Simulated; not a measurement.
Base system: In2O3 in the corundum structure (space group R-3c, No. 167; a = 5.513 Å, c = 14.535 Å (hexagonal axes)).

Level of theory: PBEsol, PAW, 420 eV (no SOC).

One change was made to it. Results:

```
quantity                           base          after
-------------------  ------------------  -------------
band gap                        1.11 eV           zero
magnetic state       not spin-polarised  ferromagnetic
volume per atom                12.75 Å³       14.13 Å³
largest site moment              0.0 μB         0.4 μB
```

Problem. What was done to the base?
A) In → Cd
B) In → Hg
C) In → B

Solution. B, In → Hg. For comparison, the volume per atom in the other runs: In → Cd gives 13.40 Å³; In → B gives 10.83 Å³.

Other magnetic orders were not ruled out. Swap products start from the parent's structure and symmetry; they can be hypothetical, and stability was not tested. B2O3 changed shape or symmetry markedly on relaxing and may have left the parent's structure type.
